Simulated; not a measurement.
**How the equilibrium volume per atom of GeIr (model structure, started from the MnP type, Pnma, No. 62, 8 atoms in the cell) moves with the method**

No measured value is used here.

```json
[
 {"level (code)": "PBE", "value (Å³/atom)": "16.04"},
 {"level (code)": "PBEsol", "value (Å³/atom)": "…"},
 {"level (code)": "PBE-D3(BJ)", "value (Å³/atom)": "15.52"}
]
```

Problem. Some entries are withheld; supply them.

Solution. 
- PBEsol, value (Å³/atom): 15.43

Density-functional levels without +SOC have no spin–orbit coupling. The program's density-functional and Hartree–Fock values are scalar-relativistic unless marked +SOC, with PAW data made under PBE.

A model structure was made by putting elements into a prototype or built by hand; here it ended with the formula and space group of a phase in our tables.
